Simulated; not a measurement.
Start of a relaxation of GaP/ZnSe (001) superlattice on GaP, mixed-anion interfaces in a 2x1 pattern:

```xyz
48
Lattice="7.7878 0.0000 0.0000 0.0000 3.8939 0.0000 0.0000 0.0000 34.2014" Properties=species:S:1:pos:R:3 pbc="T T T"
Se     1.9469     0.0000    34.2014
P      5.8408     0.0000     0.0000
Ga     1.9469     1.9469     1.3762
Ga     5.8408     1.9469     1.3762
P      0.0000     1.9469     2.7525
P      3.8939     1.9469     2.7525
Ga     0.0000     0.0000     4.1287
Ga     3.8939     0.0000     4.1287
P      1.9469     0.0000     5.5049
P      5.8408     0.0000     5.5049
Ga     1.9469     1.9469     6.8811
Ga     5.8408     1.9469     6.8811
P      0.0000     1.9469     8.2574
P      3.8939     1.9469     8.2574
Ga     0.0000     0.0000     9.6336
Ga     3.8939     0.0000     9.6336
P      1.9469     0.0000    11.0098
P      5.8408     0.0000    11.0098
Ga     1.9469     1.9469    12.3860
Ga     5.8408     1.9469    12.3860
P      0.0000     1.9469    13.7623
P      3.8939     1.9469    13.7623
Ga     0.0000     0.0000    15.1385
Ga     3.8939     0.0000    15.1385
Se     1.9469     0.0000    16.5147
P      5.8408     0.0000    16.5147
Zn     1.9469     1.9469    17.9886
Zn     5.8408     1.9469    17.9886
Se     0.0000     1.9469    19.4625
Se     3.8939     1.9469    19.4625
Zn     0.0000     0.0000    20.9364
Zn     3.8939     0.0000    20.9364
Se     1.9469     0.0000    22.4103
Se     5.8408     0.0000    22.4103
Zn     1.9469     1.9469    23.8842
Zn     5.8408     1.9469    23.8842
Se     0.0000     1.9469    25.3581
Se     3.8939     1.9469    25.3581
Zn     0.0000     0.0000    26.8319
Zn     3.8939     0.0000    26.8319
Se     1.9469     0.0000    28.3058
Se     5.8408     0.0000    28.3058
Zn     1.9469     1.9469    29.7797
Zn     5.8408     1.9469    29.7797
Se     0.0000     1.9469    31.2536
Se     3.8939     1.9469    31.2536
Zn     0.0000     0.0000    32.7275
Zn     3.8939     0.0000    32.7275
```

Method: PBE (plane waves to 420 eV, PAW). Spin–orbit coupling is left out. Its k-point mesh 3×6×1, Fermi–Dirac width 0.01 eV.

Held fixed: cell quantities a, b, angles; free forces relaxed under 0.025 eV/Å.

Task: What does it relax into, and how much energy is released?

Result: The energy falls by 0.727 eV, and the end has space group Pmm2, which the start had and the run cannot lower.

```xyz
48
Lattice="7.7878 0.0000 0.0000 0.0000 3.8939 0.0000 0.0000 0.0000 34.4699" Properties=species:S:1:pos:R:3 pbc="T T T"
Se     1.9469     0.0000    34.4689
P      5.8408     0.0000     0.0290
Ga     1.9469     1.9469     1.5555
Ga     5.8408     1.9469     1.3460
P     -0.0409     1.9469     2.8215
P      3.9348     1.9469     2.8215
Ga     0.0007     0.0000     4.1979
Ga     3.8932     0.0000     4.1979
P      1.9469     0.0000     5.5735
P      5.8408     0.0000     5.5738
Ga     1.9469     1.9469     6.9480
Ga     5.8408     1.9469     6.9493
P      0.0002     1.9469     8.3241
P      3.8936     1.9469     8.3241
Ga     0.0005     0.0000     9.6993
Ga     3.8934     0.0000     9.6993
P      1.9469     0.0000    11.0752
P      5.8408     0.0000    11.0738
Ga     1.9469     1.9469    12.4497
Ga     5.8408     1.9469    12.4497
P      0.0047     1.9469    13.8268
P      3.8892     1.9469    13.8268
Ga    -0.1341     0.0000    15.1936
Ga     4.0280     0.0000    15.1936
Se     1.9469     0.0000    16.6239
P      5.8408     0.0000    16.6677
Zn     1.9469     1.9469    18.1932
Zn     5.8408     1.9469    17.9445
Se    -0.0465     1.9469    19.5715
Se     3.9404     1.9469    19.5715
Zn    -0.0009     0.0000    21.0681
Zn     3.8948     0.0000    21.0681
Se     1.9469     0.0000    22.5611
Se     5.8408     0.0000    22.5669
Zn     1.9469     1.9469    24.0580
Zn     5.8408     1.9469    24.0608
Se     0.0001     1.9469    25.5550
Se     3.8938     1.9469    25.5550
Zn    -0.0036     0.0000    27.0502
Zn     3.8975     0.0000    27.0502
Se     1.9469     0.0000    28.5410
Se     5.8408     0.0000    28.5509
Zn     1.9469     1.9469    30.0318
Zn     5.8408     1.9469    30.0502
Se     0.0110     1.9469    31.5389
Se     3.8829     1.9469    31.5389
Zn    -0.1551     0.0000    33.0345
Zn     4.0490     0.0000    33.0345
```
